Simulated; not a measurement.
Response to strain in KMgF3

The parent structure is KMgF₃ in the cubic perovskite structure (space group Pm-3m, No. 221).

```cif
data_F3KMg
_chemical_formula_sum 'K1 Mg1 F3'
_space_group_name_H-M_alt 'Pm-3m'
_space_group_IT_number 221
_space_group_name_Hall '-P 4 2 3'
_cell_length_a 3.99133
_cell_length_b 3.99133
_cell_length_c 3.99133
_cell_angle_alpha 90.000
_cell_angle_beta 90.000
_cell_angle_gamma 90.000
loop_
_atom_site_label
_atom_site_type_symbol
_atom_site_symmetry_multiplicity
_atom_site_Wyckoff_symbol
_atom_site_fract_x
_atom_site_fract_y
_atom_site_fract_z
_atom_site_occupancy
K1 K 1 a 0.00000 0.00000 0.00000 1
Mg1 Mg 1 b 0.50000 0.50000 0.50000 1
F1 F 3 c 0.00000 0.50000 0.50000 1
```

Strains are applied to the cell and any free atomic positions relax.

Method: PBEsol, no SOC.

| isotropic strain (%) | pressure (GPa) |
|---|---|
| -3 | 8.1 |
| -2.4 | 6.2 |
| -1.8 | 4.5 |
| -1.2 | 2.8 |
| -0.6 | ? |
| 0 | 0.0 |

Question: Fit P = P₀ − Bδ + Cδ² with δ = (1 + ε)³ − 1 to the rows shown and predict the withheld row.

Answer: Least squares on the printed values gives P₀ = 0.0 GPa, B = 70.8 GPa, C = 253 GPa (largest residual 0.0 GPa); this predicts 1.3 GPa, and the run gives 1.4 GPa, in agreement.

No phonon test of stability was made.
